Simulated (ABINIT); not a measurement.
ABINIT 10.0.3, DFT, PBE, plane waves, PseudoDojo 0.5 standard norm-conserving PBE (local tails restored to the Coulomb form): 3C-SiC (Si4C4), 8 atoms. Basis and mesh were picked for this test and aren't claimed converged.

| Property | Value |
|---|---|
| cell | 4.36, 4.36, 4.36 Å; 90, 90, 90° |
| task | scf |
| ecut | 41 Ha |
| nband | 24 |
| k mesh (ngkpt) | 6×6×6 |
| shiftk | 0×0×0 |
| nstep | 100 |
| tolvrs | 1e-09 |
| occopt | 1 |
| diemac | 12 |
| prtwf | 0 |
| prtden | 0 |
| nline | 4 (default) |
| iscf | 7 (default) |
| npulayit | 7 (default) |
| diemix | 1 (default) |
| dielng | 1.07748 (default) |
| kptopt | 1 (default) |
| k-points after symmetry | 20 |
| bands | 24 |
| symmetry operations | 96 |

It runs on a single node (AMD EPYC (Zen 5), 96 cores on 1 socket, no SMT, 12 L3 cache groups; 94 cores' worth of CPU time may be used).

Times are wall-clock medians of two to five runs, from launch to exit, with nothing else on the machine. Processes are pinned to neighbouring cores unless said otherwise. Build: conda-forge: MPICH, OpenBLAS, FFTW3, no OpenMP, no ScaLAPACK. Other compilers and libraries give other times. Scratch files lie in a memory file system.

First run (48 ranks, paral_kgb = 1, np_spkpt = 12, npband = 4, npfft = 1, bandpp = 6, wfoptalg = 114, autoparal = 0 (default)):

```
-<BEGIN_TIMER mpi_nprocs = 48, omp_nthreads = 1, mpi_rank = 0>
- cpu_time =            3.4, wall_time =            3.5
-
- routine                                    cpu     %          wall   %        number of calls
-                                                                                (-1=no count)
- pspini                                    0.742   0.4         0.743   0.4              1
- vtorho(MPI)                               0.581   0.4         0.581   0.4              8
- nonlop(apply)                             0.357   0.2         0.357   0.2            100
- fourwf%(pot)                              0.334   0.2         0.334   0.2            100
- xc:pot/=fourdp                            0.303   0.2         0.303   0.2              9
- fourdp                                    0.088   0.1         0.089   0.1            114
- ewald                                     0.070   0.0         0.070   0.0              1
- stress                                    0.053   0.0         0.053   0.0              1
- get_dtsets_pspheads                       0.041   0.0         0.042   0.0              1
- vtowfk(contrib)                           0.039   0.0         0.039   0.0             16
- ewald2 (+vdw_dftd)                        0.037   0.0         0.037   0.0              1
- nonlop(forces)                            0.036   0.0         0.036   0.0             20
- abinit(outvars)                           0.019   0.0         0.021   0.0              1
- symrhg(no FFT)                            0.016   0.0         0.016   0.0              8
- setsym                                    0.013   0.0         0.014   0.0              1
- mkcore                                    0.013   0.0         0.013   0.0              3
- abinit(after driver)                      0.012   0.0         0.014   0.0              1
- getghc(/=fourXX,nonlop,fock_XX)           0.012   0.0         0.012   0.0             -1
- forces                                    0.011   0.0         0.012   0.0              1
- prep_bandfft_tabs                         0.007   0.0         0.007   0.0              4
- newkpt(excl. rwwf   )                     0.005   0.0         0.005   0.0             -1
- abinit(init,iofn1,herald)                 0.005   0.0         0.005   0.0              1
- abinit(chkinp,chkvars)                    0.004   0.0         0.005   0.0              1
- mkffnl                                    0.001   0.0         0.001   0.0              4
- scfcv-scprqt                              0.001   0.0         0.002   0.0              8
- vtowfk(ssdiag)                            0.000   0.0         0.000   0.0             -1
- kpgsph                                    0.000   0.0         0.000   0.0             22
- others (133)                              0.000   0.0         0.000   0.0             -1
-<END_TIMER>
[partitions, summed over ranks]
 Partitioning of scfcv_core
- scfcv_core                              123.618  74.6       123.634  74.6             48
- scfcv_core(before nstep loop)             0.067   0.0         0.067   0.0             48
- scfcv_core(setvtr)                        6.239   3.8         6.240   3.8            384
- scfcv_core(vtorho(f))                    94.045  56.8        94.053  56.8            384
- scfcv-scprqt                              0.527   0.3         0.528   0.3            384
- scfcv_core(qui loop)                      0.101   0.1         0.102   0.1            384
- scfcv_core(rhotov)                       15.595   9.4        15.595   9.4            384
- scfcv_core(mix pot)                       2.065   1.2         2.067   1.2            336
- scfcv_core(afterscfloop)                  4.906   3.0         4.906   3.0             48
- scfcv_core(outscfcv)                      0.040   0.0         0.040   0.0             48
- subtotal                                123.618  74.6       123.634  74.6
 Partitioning of vtorho
- vtorho                                   94.042  56.8        94.050  56.8            384
- vtorho(bef. spin loop)                    0.042   0.0         0.042   0.0            384
- vtorho(bef. kpt  loop)                    0.092   0.1         0.092   0.1            384
- vtorho(bef. vtowfk)                       0.214   0.1         0.214   0.1            640
- vtowfk                                   71.929  43.4        71.932  43.4            640
- vtorho(aft. kpt loop)                     0.440   0.3         0.441   0.3            384
- vtorho(MPI)                              19.740  11.9        19.742  11.9            384
- vtorho(mkrho 2)                           1.547   0.9         1.549   0.9            768
- subtotal                                 94.042  56.8        94.050  56.8
 Partitioning of vtowfk
- vtowfk                                   71.929  43.4        71.932  43.4            640
- vtowfk(2)                                70.541  42.6        70.545  42.6            -48
- prep_fourwf%vtow                          1.263   0.8         1.263   0.8            640
- vtowfk(3)                                 0.121   0.1         0.122   0.1            -48
- subtotal                                 71.929  43.4        71.932  43.4
 Partitioning of getghc
- getghc                                   35.501  21.4        35.502  21.4           4000
- fourwf%getghc                            16.818  10.2        16.821  10.2           4000
- nonlop%getghc                            18.270  11.0        18.274  11.0           4000
- getghc(/=fourXX,nonlop,fock_XX)           0.413   0.2         0.406   0.2            -48
- subtotal                                 35.501  21.4        35.502  21.4
```

Second run:

```
-<BEGIN_TIMER mpi_nprocs = 48, omp_nthreads = 1, mpi_rank = 0>
- cpu_time =            4.8, wall_time =            4.8
-
- routine                                    cpu     %          wall   %        number of calls
-                                                                                (-1=no count)
- vtorho(MPI)                               1.608   0.7         1.609   0.7              9
- pspini                                    0.742   0.3         0.743   0.3              1
- fourwf%(pot)                              0.606   0.3         0.606   0.3           1310
- nonlop(apply)                             0.576   0.3         0.576   0.3           1310
- xc:pot/=fourdp                            0.334   0.1         0.334   0.1             10
- projbd                                    0.264   0.1         0.265   0.1           2092
- fourdp                                    0.093   0.0         0.093   0.0            126
- ewald                                     0.070   0.0         0.070   0.0              1
- stress                                    0.051   0.0         0.051   0.0              1
- get_dtsets_pspheads                       0.040   0.0         0.041   0.0              1
- ewald2 (+vdw_dftd)                        0.035   0.0         0.035   0.0              1
- fourwf%(den)                              0.035   0.0         0.035   0.0            144
- vtowfk(ssdiag)                            0.029   0.0         0.029   0.0             -1
- symrhg(no FFT)                            0.022   0.0         0.022   0.0              9
- nonlop(forstr)                            0.019   0.0         0.019   0.0             16
- setsym                                    0.013   0.0         0.014   0.0              1
- mkcore                                    0.013   0.0         0.013   0.0              3
- getghc(/=fourXX,nonlop,fock_XX)           0.013   0.0         0.011   0.0             -1
- abinit(outvars)                           0.012   0.0         0.013   0.0              1
- forces                                    0.012   0.0         0.012   0.0              1
- abinit(after driver)                      0.010   0.0         0.011   0.0              1
- newkpt(excl. rwwf   )                     0.006   0.0         0.006   0.0             -1
- abinit(init,iofn1,herald)                 0.005   0.0         0.005   0.0              1
- abinit(chkinp,chkvars)                    0.003   0.0         0.004   0.0              1
- mkffnl                                    0.003   0.0         0.003   0.0             10
- vtowfk(contrib)                           0.002   0.0         0.002   0.0              9
- scfcv-scprqt                              0.001   0.0         0.002   0.0              9
- kpgsph                                    0.000   0.0         0.000   0.0             21
- others (132)                              0.000   0.0         0.000   0.0             -1
-<END_TIMER>
[partitions, summed over ranks]
 Partitioning of scfcv_core
- scfcv_core                              188.350  82.0       188.384  82.0             48
- scfcv_core(before nstep loop)             0.065   0.0         0.065   0.0             48
- scfcv_core(setvtr)                        6.240   2.7         6.241   2.7            432
- scfcv_core(vtorho(f))                   155.788  67.8       155.815  67.8            432
- scfcv-scprqt                              0.598   0.3         0.599   0.3            432
- scfcv_core(qui loop)                      0.256   0.1         0.256   0.1            432
- scfcv_core(rhotov)                       17.501   7.6        17.503   7.6            432
- scfcv_core(mix pot)                       2.790   1.2         2.792   1.2            384
- scfcv_core(just after scf)                0.151   0.1         0.152   0.1             48
- scfcv_core(afterscfloop)                  4.900   2.1         4.900   2.1             48
- subtotal                                188.350  82.0       188.384  82.0
 Partitioning of vtorho
- vtorho                                  155.786  67.8       155.812  67.8            432
- vtorho(bef. spin loop)                    0.058   0.0         0.058   0.0            432
- vtorho(bef. kpt  loop)                    0.086   0.0         0.086   0.0            432
- vtorho(bef. vtowfk)                       0.139   0.1         0.140   0.1            180
- vtowfk                                   54.357  23.7        54.361  23.6            180
- vtorho(MPI)                              99.093  43.1        99.112  43.1            432
- vtorho(highest occ. eig)                  0.096   0.0         0.097   0.0            432
- vtorho(mkrho 2)                           1.921   0.8         1.923   0.8            864
- subtotal                                155.786  67.8       155.812  67.8
 Partitioning of vtowfk
- vtowfk                                   54.357  23.7        54.361  23.6            180
- cgwf                                     52.280  22.8        52.284  22.7            220
- vtowfk(subdiago)                          0.157   0.1         0.157   0.1            220
- vtowfk(pw_orthon)                         0.829   0.4         0.829   0.4            220
- fourwf%vtowfk                             1.004   0.4         1.004   0.4           2880
- subtotal                                 54.357  23.7        54.361  23.6
 Partitioning of getghc
- getghc                                   38.487  16.8        38.489  16.7          26372
- fourwf%getghc                            17.947   7.8        17.962   7.8          26372
- nonlop%getghc                            20.146   8.8        20.162   8.8          26372
- getghc(/=fourXX,nonlop,fock_XX)           0.394   0.2         0.365   0.2            -48
- subtotal                                 38.487  16.8        38.489  16.7
```

Which of these changes turns the first timing block into the second?
(A) np_spkpt = 2, npband = 6, npfft = 4, bandpp = 1, wfoptalg = 14
(B) paral_kgb = 0, wfoptalg = 0 (default)
(C) np_spkpt = 8, npband = 3, npfft = 2, bandpp = 1, wfoptalg = 14
(D) np_spkpt = 20 by the program's choice (default), npband = 2 by the program's choice (default), npfft = 1 by the program's choice (default), bandpp = 12 by the program's choice (default), autoparal = 1

B, paral_kgb = 0, wfoptalg = 0 (default). The largest move is in vtorho less vtowfk (density, occupations, waiting between k-points): 0.46 s to 2.1 s. Waiting and summing after the loop over k-points (vtorho(MPI)) goes from 0.41 s to 2.1 s, most of the change. What the program resolved moves too: wfoptalg from 114 to 0. The other changes gave 3.1 s (np_spkpt = 2, npband = 6, npfft = 4, bandpp = 1, wfoptalg = 14), 3.4 s (np_spkpt = 8, npband = 3, npfft = 2, bandpp = 1, wfoptalg = 14), 3.7 s (np_spkpt = 20 by the program's choice (default), npband = 2 by the program's choice (default), npfft = 1 by the program's choice (default), bandpp = 12 by the program's choice (default), autoparal = 1), against 5.0 s here and 3.7 s at first.
